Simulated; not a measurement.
An input (DFT with PBEsol, PAW potentials and a 420 eV plane-wave cutoff, scalar-relativistic without spin-orbit coupling):

Input:
```yaml
crystal:
  lattice:
    - [4.5557872932, 0, 0]
    - [0, 4.5557872932, 0]
    - [0, 0, 27.8857123548]
  atoms:
    - { symbol: Te, position: [0.25, -0.25, 0.2689549367] }
    - { symbol: Pb, position: [0.75, 0.25, 0.2689549367] }
    - { symbol: Te, position: [0.75, -0.75, 0.3844774683] }
    - { symbol: Pb, position: [1.25, -0.25, 0.3844774683] }
    - { symbol: Te, position: [1.25, -1.25, 0.5] }
    - { symbol: Pb, position: [1.75, -0.75, 0.5] }
    - { symbol: Te, position: [1.75, -1.75, 0.6155225317] }
    - { symbol: Pb, position: [2.25, -1.25, 0.6155225317] }
    - { symbol: Te, position: [2.25, -2.25, 0.7310450633] }
    - { symbol: Pb, position: [2.75, -1.75, 0.7310450633] }
basis: { ecutwfc: 420, ecutrho_ratio: 4, xc_grid: 2, fft_grid_basis: typed }
kpoints: { mp_grid: { grid: [7, 7, 1] } }
hamiltonian:
  xc: pbesol
  dispersion: none
  pseudopotentials: { kind: paw }
scf: { occupations: { method: fermi_dirac, width: 0.05 }, convergence: { dr2_threshold: 0.000000001 } }
relax: { f_tol: 0.01, max_steps: 50 }
output: { forces: true, stress: true }
checkpoint: { write: state.ck, write_every: 1000 }
```

Problem. Which symmetry and how many k-points will the program report, and about how many plane waves at Γ?

Solution. Space group P4/mmm (ITA 123) with 16 operations, k-points 10 of 49, and 11309 plane waves at Γ.

No phonon test of stability was made. The cell was made from PbTe in the rock salt structure (space group Fm-3m, No. 225) by this change: a free-standing slab of 5 layers (10 atoms, 2 a layer) is cut normal to the z axis, with 15 Å of vacuum and the in-plane cell held at bulk.
